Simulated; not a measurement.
A thermal frame of free sheet of monolayer 1H MoTe2, cell Te40Mo20, with vacuum along z, from MD with PBE, large-core Te at 300 K. Level of theory: r2SCAN (plane waves, PAW).

```
Quantity                                           Value
-----------------  -------------------------------------
plane-wave cutoff                                 500 eV
k-points                                          Γ only
Fermi-Dirac width                               0.050 eV
spin               not polarised; no spin-orbit coupling
```

A check of the k-sampling: on the last frame of the same run a denser mesh moved the PBE, large-core Te forces by 0.013 eV/Å rms and the free energy by 5 meV/atom.

```yaml
crystal:
  lattice:
    - [17.77565, 0.00000, 0.00000]
    - [-7.11024, 12.31532, 0.00000]
    - [0.00000, 0.00000, 16.61581]
  atoms:
    - { symbol: Mo, position: [0.07245, 0.16199, 0.49692] }
    - { symbol: Te, position: [0.14183, 0.08448, 0.59946] }
    - { symbol: Te, position: [0.14510, 0.09694, 0.38755] }
    - { symbol: Mo, position: [0.06961, 0.40760, 0.50289] }
    - { symbol: Te, position: [0.14111, 0.32176, 0.61288] }
    - { symbol: Te, position: [0.13823, 0.33010, 0.38819] }
    - { symbol: Mo, position: [0.07088, 0.66964, 0.50392] }
    - { symbol: Te, position: [0.13885, 0.57588, 0.60452] }
    - { symbol: Te, position: [0.13471, 0.57297, 0.40135] }
    - { symbol: Mo, position: [0.07260, 0.91480, 0.49652] }
    - { symbol: Te, position: [0.13962, 0.83295, 0.60895] }
    - { symbol: Te, position: [0.13392, 0.83115, 0.39137] }
    - { symbol: Mo, position: [0.27621, 0.16624, 0.49333] }
    - { symbol: Te, position: [0.34200, 0.08213, 0.60851] }
    - { symbol: Te, position: [0.34983, 0.08763, 0.39095] }
    - { symbol: Mo, position: [0.27351, 0.41898, 0.49533] }
    - { symbol: Te, position: [0.34066, 0.33848, 0.60735] }
    - { symbol: Te, position: [0.34307, 0.33292, 0.39153] }
    - { symbol: Mo, position: [0.27778, 0.67386, 0.50459] }
    - { symbol: Te, position: [0.34490, 0.58279, 0.60984] }
    - { symbol: Te, position: [0.34006, 0.58617, 0.39240] }
    - { symbol: Mo, position: [0.27077, 0.91164, 0.49641] }
    - { symbol: Te, position: [0.34261, 0.84022, 0.61385] }
    - { symbol: Te, position: [0.32457, 0.82392, 0.38565] }
    - { symbol: Mo, position: [0.47658, 0.17266, 0.49654] }
    - { symbol: Te, position: [0.54712, 0.09043, 0.60507] }
    - { symbol: Te, position: [0.54564, 0.08712, 0.39026] }
    - { symbol: Mo, position: [0.47746, 0.40940, 0.50164] }
    - { symbol: Te, position: [0.54394, 0.33234, 0.60784] }
    - { symbol: Te, position: [0.54217, 0.33358, 0.38492] }
    - { symbol: Mo, position: [0.47437, 0.66627, 0.49361] }
    - { symbol: Te, position: [0.53216, 0.57945, 0.60507] }
    - { symbol: Te, position: [0.53687, 0.57667, 0.39009] }
    - { symbol: Mo, position: [0.46495, 0.91742, 0.49710] }
    - { symbol: Te, position: [0.53913, 0.82748, 0.60048] }
    - { symbol: Te, position: [0.52932, 0.83296, 0.39023] }
    - { symbol: Mo, position: [0.68296, 0.17219, 0.49649] }
    - { symbol: Te, position: [0.74841, 0.08025, 0.60245] }
    - { symbol: Te, position: [0.74666, 0.08472, 0.38788] }
    - { symbol: Mo, position: [0.67652, 0.41737, 0.49927] }
    - { symbol: Te, position: [0.75097, 0.33873, 0.60065] }
    - { symbol: Te, position: [0.74885, 0.34443, 0.38204] }
    - { symbol: Mo, position: [0.67221, 0.66272, 0.49917] }
    - { symbol: Te, position: [0.74008, 0.58668, 0.60842] }
    - { symbol: Te, position: [0.73846, 0.57821, 0.38808] }
    - { symbol: Mo, position: [0.66830, 0.91609, 0.49186] }
    - { symbol: Te, position: [0.73849, 0.83153, 0.60540] }
    - { symbol: Te, position: [0.73575, 0.82218, 0.38624] }
    - { symbol: Mo, position: [0.88027, 0.16738, 0.49393] }
    - { symbol: Te, position: [0.93924, 0.07722, 0.60661] }
    - { symbol: Te, position: [0.94600, 0.07856, 0.38810] }
    - { symbol: Mo, position: [0.88040, 0.41861, 0.49722] }
    - { symbol: Te, position: [0.94175, 0.33179, 0.61125] }
    - { symbol: Te, position: [0.94271, 0.33748, 0.38451] }
    - { symbol: Mo, position: [0.87286, 0.66210, 0.50073] }
    - { symbol: Te, position: [0.94036, 0.57989, 0.61080] }
    - { symbol: Te, position: [0.94367, 0.58643, 0.39103] }
    - { symbol: Mo, position: [0.87109, 0.90569, 0.49422] }
    - { symbol: Te, position: [0.93296, 0.82616, 0.60771] }
    - { symbol: Te, position: [0.93990, 0.84135, 0.38707] }
```

Problem. Give the forces on all atoms (eV/Å), the Kohn-Sham gap at the supercell's Γ point.

Solution. 
```tsv
atom	Fx Fy Fz
Mo1	-0.034 0.966 0.478
Te2	0.419 -0.422 0.650
Te3	0.535 -1.405 -0.246
Mo4	0.611 -0.816 -0.344
Te5	-0.425 0.656 -1.045
Te6	-0.045 0.253 0.484
Mo7	0.459 -0.576 -0.618
Te8	-0.127 0.631 0.666
Te9	0.147 1.107 -0.321
Mo10	-0.662 0.542 0.411
Te11	-0.168 0.421 -0.103
Te12	0.534 -0.021 -0.270
Mo13	0.126 0.220 1.448
Te14	-0.226 0.146 -0.947
Te15	-0.953 -0.856 -0.444
Mo16	-0.064 -0.446 1.072
Te17	0.371 -0.772 -0.664
Te18	-0.016 0.397 -0.151
Mo19	0.165 -0.700 -0.412
Te20	-0.502 0.170 -0.734
Te21	-0.395 -0.009 -0.385
Mo22	-0.122 0.598 0.923
Te23	-0.275 -0.301 -0.597
Te24	1.010 0.460 0.385
Mo25	1.027 -0.179 0.746
Te26	-0.029 -0.298 -0.566
Te27	-0.228 0.048 0.271
Mo28	-1.090 0.821 -0.921
Te29	0.242 -0.018 0.382
Te30	0.322 0.112 0.641
Mo31	-0.493 -0.603 0.699
Te32	1.117 0.119 0.032
Te33	0.452 -0.010 0.136
Mo34	0.539 -0.134 0.228
Te35	-0.706 0.884 0.192
Te36	0.483 0.245 -0.569
Mo37	-0.064 -0.150 -0.480
Te38	-0.790 0.131 -0.322
Te39	-0.303 0.011 -0.196
Mo40	-0.287 -0.058 -0.776
Te41	-0.699 -0.398 0.742
Te42	-0.047 -0.657 1.218
Mo43	-0.404 -0.247 -0.420
Te44	0.169 -0.609 -0.088
Te45	0.139 0.486 0.612
Mo46	1.432 -0.305 0.402
Te47	-0.370 0.011 -0.649
Te48	-0.388 0.488 0.390
Mo49	-0.148 0.190 0.446
Te50	0.084 -0.220 -0.698
Te51	-0.882 -0.151 -0.064
Mo52	0.007 0.251 -0.398
Te53	-0.116 -0.409 -0.519
Te54	0.448 -0.439 0.617
Mo55	-0.257 0.358 -0.851
Te56	-0.229 0.140 -0.150
Te57	-0.138 0.065 0.100
Mo58	-1.127 1.420 1.111
Te59	0.801 0.421 -0.316
Te60	1.167 -1.560 -0.218
```
* **Kohn-Sham gap at the supercell's Γ point**: 1.18 eV
